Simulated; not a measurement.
Start of a relaxation of (MgTe)8/(CdTe)2 wurtzite (10-10) superlattice on CdTe (MgTe and CdTe held in this type, which need not be the stable form):

```yaml
crystal:
  lattice:
    - [4.67520, 0.00000, 0.00000]
    - [0.00000, 7.66540, 0.00000]
    - [0.00000, 0.00000, 39.66421]
  atoms:
    - { symbol: Mg, position: [0.00000, 0.00000, 0.00000] }
    - { symbol: Te, position: [0.00000, 0.37600, 0.00000] }
    - { symbol: Mg, position: [0.50000, 0.50000, 0.03316] }
    - { symbol: Te, position: [0.50000, 0.87600, 0.03316] }
    - { symbol: Mg, position: [0.50000, 0.00000, 0.09949] }
    - { symbol: Te, position: [0.50000, 0.37600, 0.09949] }
    - { symbol: Mg, position: [0.00000, 0.50000, 0.13265] }
    - { symbol: Te, position: [0.00000, 0.87600, 0.13265] }
    - { symbol: Mg, position: [0.00000, 0.00000, 0.19897] }
    - { symbol: Te, position: [0.00000, 0.37600, 0.19897] }
    - { symbol: Mg, position: [0.50000, 0.50000, 0.23213] }
    - { symbol: Te, position: [0.50000, 0.87600, 0.23213] }
    - { symbol: Mg, position: [0.50000, 0.00000, 0.29846] }
    - { symbol: Te, position: [0.50000, 0.37600, 0.29846] }
    - { symbol: Mg, position: [0.00000, 0.50000, 0.33162] }
    - { symbol: Te, position: [0.00000, 0.87600, 0.33162] }
    - { symbol: Mg, position: [0.00000, 0.00000, 0.39794] }
    - { symbol: Te, position: [0.00000, 0.37600, 0.39794] }
    - { symbol: Mg, position: [0.50000, 0.50000, 0.43111] }
    - { symbol: Te, position: [0.50000, 0.87600, 0.43111] }
    - { symbol: Mg, position: [0.50000, 0.00000, 0.49743] }
    - { symbol: Te, position: [0.50000, 0.37600, 0.49743] }
    - { symbol: Mg, position: [0.00000, 0.50000, 0.53059] }
    - { symbol: Te, position: [0.00000, 0.87600, 0.53059] }
    - { symbol: Mg, position: [0.00000, 0.00000, 0.59692] }
    - { symbol: Te, position: [0.00000, 0.37600, 0.59692] }
    - { symbol: Mg, position: [0.50000, 0.50000, 0.63008] }
    - { symbol: Te, position: [0.50000, 0.87600, 0.63008] }
    - { symbol: Mg, position: [0.50000, 0.00000, 0.69640] }
    - { symbol: Te, position: [0.50000, 0.37600, 0.69640] }
    - { symbol: Mg, position: [0.00000, 0.50000, 0.72956] }
    - { symbol: Te, position: [0.00000, 0.87600, 0.72956] }
    - { symbol: Cd, position: [0.00000, 0.00000, 0.79674] }
    - { symbol: Te, position: [0.00000, 0.37600, 0.79674] }
    - { symbol: Cd, position: [0.50000, 0.50000, 0.83076] }
    - { symbol: Te, position: [0.50000, 0.87600, 0.83076] }
    - { symbol: Cd, position: [0.50000, 0.00000, 0.89880] }
    - { symbol: Te, position: [0.50000, 0.37600, 0.89880] }
    - { symbol: Cd, position: [0.00000, 0.50000, 0.93282] }
    - { symbol: Te, position: [0.00000, 0.87600, 0.93282] }
```

The numbers are results of PBE (plane waves to 420 eV, PAW), not measurements. No spin–orbit coupling. Its k-point mesh 5×3×1, Fermi–Dirac width 0.01 eV.

Held fixed: cell quantities a, b, angles; free forces relaxed under 0.02 eV/Å.

**Question.** What does it relax into, and how much energy is released?

**Answer.** The energy falls by 0.058 eV, and the end has space group Pmc2_1, which the start had and the run cannot lower.

```yaml
crystal:
  lattice:
    - [4.67520, 0.00000, 0.00000]
    - [0.00000, 7.66540, 0.00000]
    - [0.00000, 0.00000, 39.45401]
  atoms:
    - { symbol: Mg, position: [0.00000, 0.00166, 0.00046] }
    - { symbol: Te, position: [0.00000, 0.37276, 0.00164] }
    - { symbol: Mg, position: [0.50000, 0.50157, 0.03355] }
    - { symbol: Te, position: [0.50000, 0.87308, 0.03250] }
    - { symbol: Mg, position: [0.50000, 0.00103, 0.09964] }
    - { symbol: Te, position: [0.50000, 0.37339, 0.10073] }
    - { symbol: Mg, position: [0.00000, 0.50117, 0.13300] }
    - { symbol: Te, position: [0.00000, 0.87344, 0.13191] }
    - { symbol: Mg, position: [0.00000, 0.00143, 0.19903] }
    - { symbol: Te, position: [0.00000, 0.37373, 0.20015] }
    - { symbol: Mg, position: [0.50000, 0.50150, 0.23238] }
    - { symbol: Te, position: [0.50000, 0.87380, 0.23129] }
    - { symbol: Mg, position: [0.50000, 0.00160, 0.29842] }
    - { symbol: Te, position: [0.50000, 0.37390, 0.29952] }
    - { symbol: Mg, position: [0.00000, 0.50162, 0.33176] }
    - { symbol: Te, position: [0.00000, 0.87393, 0.33067] }
    - { symbol: Mg, position: [0.00000, 0.00162, 0.39780] }
    - { symbol: Te, position: [0.00000, 0.37393, 0.39889] }
    - { symbol: Mg, position: [0.50000, 0.50160, 0.43114] }
    - { symbol: Te, position: [0.50000, 0.87390, 0.43005] }
    - { symbol: Mg, position: [0.50000, 0.00150, 0.49718] }
    - { symbol: Te, position: [0.50000, 0.37380, 0.49828] }
    - { symbol: Mg, position: [0.00000, 0.50143, 0.53053] }
    - { symbol: Te, position: [0.00000, 0.87373, 0.52942] }
    - { symbol: Mg, position: [0.00000, 0.00117, 0.59657] }
    - { symbol: Te, position: [0.00000, 0.37344, 0.59765] }
    - { symbol: Mg, position: [0.50000, 0.50103, 0.62993] }
    - { symbol: Te, position: [0.50000, 0.87339, 0.62883] }
    - { symbol: Mg, position: [0.50000, 0.00157, 0.69601] }
    - { symbol: Te, position: [0.50000, 0.37308, 0.69706] }
    - { symbol: Mg, position: [0.00000, 0.50166, 0.72911] }
    - { symbol: Te, position: [0.00000, 0.87276, 0.72792] }
    - { symbol: Cd, position: [0.00000, 0.00256, 0.79625] }
    - { symbol: Te, position: [0.00000, 0.37788, 0.79636] }
    - { symbol: Cd, position: [0.50000, 0.50257, 0.83071] }
    - { symbol: Te, position: [0.50000, 0.87735, 0.83048] }
    - { symbol: Cd, position: [0.50000, 0.00257, 0.89886] }
    - { symbol: Te, position: [0.50000, 0.37735, 0.89909] }
    - { symbol: Cd, position: [0.00000, 0.50256, 0.93331] }
    - { symbol: Te, position: [0.00000, 0.87788, 0.93320] }
```
